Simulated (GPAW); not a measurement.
## How far to go with the plane-wave cutoff: NiSi2 (I4mm, 3 atoms in the cell)

```
NiSi2
1.0
    0.00000     2.69688     2.69688
    2.69688     0.00000     2.69688
    2.69688     2.69688     0.00000
Si Ni
2 1
Cartesian
  1.34844   1.34844   1.34844
  4.04533   4.04533   4.04533
  0.00000   0.00000   0.05000
```

Method of the run: PBE, GPAW PAW datasets PBE (gpaw-data 1.0.1) (plane waves; GPAW).

Base settings: mode = pw; ecut = 850 eV; xc = PBE; kpts = 4 4 4; mesh shift (steps) = 0 0 0; occupations.name = methfessel-paxton; occupations.width = 0.1 eV; occupations.order = 0; nbands = -11; convergence.density = 1e-05 e/electron.

The second cell is the first with its lattice scaled by 0.98.

The mesh stays at the base's, so the ladder's end is converged at best in this setting alone.

Only quantities that move along the ladder and can be compared are tabulated.

The count of work is k-points × plane waves × bands × iterations; it is no time. Core times come from one kind of shared machine, to one figure; runs under 30 s give none.

The starting cell has typed, rounded lattice constants, without a prior relaxation at this level. Its lattice was rescaled by up to half a per cent. One atom was moved a little off its site on purpose. Spin polarisation is off. In the base run, with a pressure of about 7 GPa the cell is away from its equilibrium volume at this level. Without a gap this mesh is coarse (it stands for a supercell whose shortest vector is 15 Å).

| ecut | free energy less the last step's (meV/atom) | energy of the compressed cell less the first (meV/atom) | pressure (GPa) | count of work / last | core time / last (rough) |
|---|---|---|---|---|---|
| 300 eV | 51.81 | 56.89 | 5.74 | 0.058 | – |
| 340 eV | 32.72 | 57.55 | 5.83 | 0.085 | – |
| 380 eV | 18.27 | 56.80 | 6.12 | 0.093 | – |
| 425 eV | 8.43 | 56.86 | 6.50 | 0.10 | – |
| 470 eV | 3.61 | 57.13 | 6.77 | 0.12 | – |
| 510 eV | 1.65 | 57.13 | 6.91 | 0.14 | – |
| 595 eV | 0.43 | 57.17 | 7.02 | 0.15 | – |
| 680 eV | 0.20 | 57.18 | 7.03 | 0.22 | – |
| 765 eV | 0.12 | 57.17 | 7.04 | 0.26 | – |
| 850 eV | 0.08 | 57.16 | 7.04 | 0.30 | 0.3 |
| 935 eV | 0.05 | 57.16 | 7.04 | 0.34 | 0.4 |
| 1020 eV | 0.03 | 57.16 | 7.04 | 0.40 | 0.4 |
| 1150 eV | 0.02 | 57.16 | 7.04 | 0.43 | 0.4 |
| 1275 eV | 0.02 | 57.16 | 7.04 | 0.56 | 0.4 |
| 1490 eV | 0.01 | 57.16 | 7.04 | 0.66 | 0.5 |
| 1700 eV | 0.00 | 57.17 | 7.04 | 0.81 | 0.9 |
| 2040 eV | 0.00 | 57.16 | 7.04 | 1.0 | 1 |

Coarsest ecut that holds the pressure within 0.1 GPa of the last step, with all finer ones: 595 eV, at 0.15 of the last step's count of work; the step before is off by 0.13 GPa.

Coarsest ecut that holds the energy of the compressed cell less the first within 0.2 meV/atom of the last step, with all finer ones: 470 eV, at 0.12 of the last step's count of work; the step before is off by 0.30 meV/atom.

Coarsest ecut that holds the free energy within 0.5 meV/atom of the last step, with all finer ones: 595 eV, at 0.15 of the last step's count of work; the step before is off by 1.7 meV/atom.

The energy difference between the two cells stays within 1 meV/atom of the last step's from 300 eV on, the total only from 595 eV on: much of the error is common to both cells and cancels.

At the lowest cutoff the pressure lies 1.3 GPa under the last step's, the usual sign of Pulay stress in an incomplete plane-wave basis.
